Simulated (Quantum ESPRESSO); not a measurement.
Several settings converged on a (110) slab of HfSi2 (cut from a parent of space group no. 63; 6 atoms in the cell)

```
CELL_PARAMETERS angstrom
      3.65956     0.00000     0.00000
      0.00000     7.54291     0.00000
      0.00000     0.00000    16.79810
ATOMIC_POSITIONS crystal
  Hf 0.75000 0.38944 0.58329
  Hf 0.25000 0.90511 0.41671
  Si 0.75000 0.17707 0.44723
  Si 0.25000 0.11749 0.55276
  Si 0.25000 0.54783 0.48884
  Si 0.75000 0.74672 0.51116
```

Base method: LDA (PW92), PseudoDojo standard norm-conserving (LDA) pseudopotentials (plane waves; Quantum ESPRESSO).

Base settings: ecutwfc = 60 Ry; occupations = smearing; smearing = gaussian; degauss = 0.0073499 Ry; mixing_mode = local-TF; potentials = {Hf: Hf.upf, Si: Si.upf}; K_POINTS = automatic 4 2 1 0 0 0; conv_thr = 1e-10 Ry; mixing_beta = 0.2.

The count of work is k-points × plane waves × bands × iterations; it is no time. Core times come from one kind of shared machine, to one figure; runs under 30 s give none.

**The vacuum**

The mesh stays at the base's, so the ladder's end is converged at best in this setting alone.

Only quantities that move along the ladder and can be compared are tabulated.

```tsv
vacuum between outermost atoms (Å)	free energy less the last step's (meV/atom)	largest difference of a force vector from the last step's (eV/Å)	count of work / last	core time / last (rough)
3.0	-218.95	1.978	0.17	0.1
5.0	-38.53	0.436	0.24	0.2
7.0	-5.32	0.064	0.35	0.2
14.0	-0.01	0.000	0.68	0.7
20.0	0.00	0.000	1.0	1
```

Smallest vacuum between outermost atoms (Å) that holds the forces within 0.005 eV/Å of the last step, with all finer ones: 14.0; the step before is off by 0.064 eV/Å.

Smallest vacuum between outermost atoms (Å) that holds the free energy within 2 meV/atom of the last step, with all finer ones: 14.0; the step before is off by 5.3 meV/atom.

**The k-point mesh**

Only quantities that move along the ladder and can be compared are tabulated.

```csv
K_POINTS,free energy less the last step's (meV/atom),largest difference of a force vector from the last step's (eV/Å),count of work / last,core time / last (rough)
automatic 2 1 1 0 0 0,161.84,0.846,0.28,0.3
automatic 4 2 1 0 0 0,-8.68,0.210,0.71,0.6
automatic 5 3 1 0 0 0,-4.48,0.180,0.65,0.5
automatic 7 3 1 0 0 0,0.00,0.000,1.0,1
```

Coarsest K_POINTS that holds the forces within 0.02 eV/Å: not settled: the last two steps still differ by 0.18 eV/Å, over half the tolerance, so the ladder does not show it.

Coarsest K_POINTS that holds the free energy within 5 meV/atom: not settled: the last two steps still differ by 4.5 meV/atom, over half the tolerance, so the ladder does not show it.

**The plane-wave cutoff**

The mesh stays at the base's, so the ladder's end is converged at best in this setting alone.

Only quantities that move along the ladder and can be compared are tabulated.

```tsv
ecutwfc	free energy less the last step's (meV/atom)	largest difference of a force vector from the last step's (eV/Å)	count of work / last	core time / last (rough)
30 Ry	338.49	0.011	0.24	0.2
42 Ry	24.76	0.001	0.42	0.3
60 Ry	0.16	0.000	0.83	0.8
72 Ry	0.00	0.000	1.0	1
```

Coarsest ecutwfc that holds the forces within 0.005 eV/Å of the last step, with all finer ones: 42 Ry, at 0.42 of the last step's count of work and about 0.3 of the last step's time; the step before is off by 0.011 eV/Å.

Coarsest ecutwfc that holds the free energy within 5 meV/atom of the last step, with all finer ones: 60 Ry; the step before is off by 25 meV/atom.

On the base run: the starting cell comes from a database of computed structures (which also holds hypothetical and non-ambient phases and stackings), without a prior relaxation at this level. The slab is cut from that crystal, and its faces are unrelaxed. Its lattice was rescaled by up to half a per cent. Spin polarisation is off, though cut faces can carry moments; the slab shows no gap. In the base run, forces exceed 1 eV/Å. Without a gap this mesh is coarse (it stands for a supercell whose shortest in-plane vector is 15 Å).
